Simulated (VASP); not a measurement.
**SnO2: transverse stress against strain**

SnO2 (rutile, P4_2/mnm, 12.142 Å³/atom and stress up to 0.21 GPa in the relaxed cell, c along z) under a strain ε along c (axis z), the other axes held. r2SCAN in VASP (plane waves, PAW), 600 eV, 8×8×10 Γ-centred mesh, Gaussian smearing 0.05 eV; ions are relaxed, or left where forces stay under 0.02 eV/Å, within the symmetry of each cell. Stress is positive for a compressed cell.

Here s stands for strain and y for stress xx.

```csv
strain (%),stress xx (GPa)
-2.00,?
-1.00,1.43
-0.50,0.64
0.00,-0.12
0.50,-0.86
1.00,-1.59
```

Question: Using a straight line, estimate the missing y at s = -2.00 from the other rows, showing the fit.

Answer: Means: s 0, y -0.100. About the means, the sum of products is -3.7700 and the sum of squares of s is 2.5000; the slope is their ratio. Least squares gives y = -0.100 - 1.5080·s. Residuals (row less fit): 0.022, -0.014, -0.020, -0.006, 0.018; standard error 0.022 (degrees of freedom: 3). The slope gives the elastic constant C13 = 151 ± 1 GPa (± standard error of the fit, which holds the terms cut off). At the withheld row, y = -0.100 - 1.5080 × (-2.0) = 2.916 GPa. The calculation gives 3.06 GPa, 0.144 GPa above the prediction (3.1 % of the range of y in the table). The row lies outside the fitted rows, so this is an extrapolation. From the scatter of the fitted rows alone, a prediction at this place has a standard error of 0.037 GPa, so the miss is 3.9 times that.

A polynomial of degree 2 through the 8 other runs of the series gives 3.06 there, so most of the miss is curvature that the fit leaves out. Rows are the converged runs of the series near zero and its far end, less any whose ions stayed unrelaxed beside relaxed ones; series whose fitted rows scatter by over a few per cent of the range, as at a crossing or softening among them, aren't shown in this form. Most that stay on the fit to the last digits aren't either.
